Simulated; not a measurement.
Consider an ordered model of ZnInGaO4 (space group R3m, No. 160), with Ga and Zn in separate layers; in the real crystal they share sites at random.

```
ZnInGaO4
1.0
    1.65551     0.95581     8.58742
   -1.65551     0.95581     8.58742
    0.00000    -1.91161     8.58742
In Ga Zn O
1 1 1 4
Cartesian
  0.00000   0.00000  25.68322
  0.00000   0.00000   5.48473
  0.00000   0.00000  20.12714
  0.00000   0.00000   3.51697
  0.00000   0.00000  22.64411
  0.00000   0.00000   7.43552
  0.00000   0.00000  18.15731
```

Cartesian axes are those of the cell as printed.

Computed with Kohn–Sham DFT with the r2SCAN functional, run with PAW and 500 eV plane waves, spin-orbit coupling left out, earlier PAW set.

Strains are applied to the cell and any free atomic positions relax.

One change was made to it. Results:

The valence-band top at Γ (three highest levels, from the VBM) goes from 0.00, 0.00, -0.60 eV to 0.00, 0.00, -0.46 eV; the pressure (mean of the normal stresses, compression positive) goes from zero to -10.23 GPa; the band gap decreases by 0.25 eV (1.77 eV → 1.52 eV).

Problem. Which change produced these results?
A) isotropic strain +2.22 %
B) tensor shear ε_xz = +1.54 %
C) uniaxial strain ε_yy = +1.02 %

Solution. A, isotropic strain +2.22 %. For comparison, the band gap in the other runs: tensor shear ε_xz = +1.54 % gives 1.75 eV; uniaxial strain ε_yy = +1.02 % gives 1.73 eV.

Gaps are read on the SCF mesh and a high-symmetry path. No phonon test of stability was made.
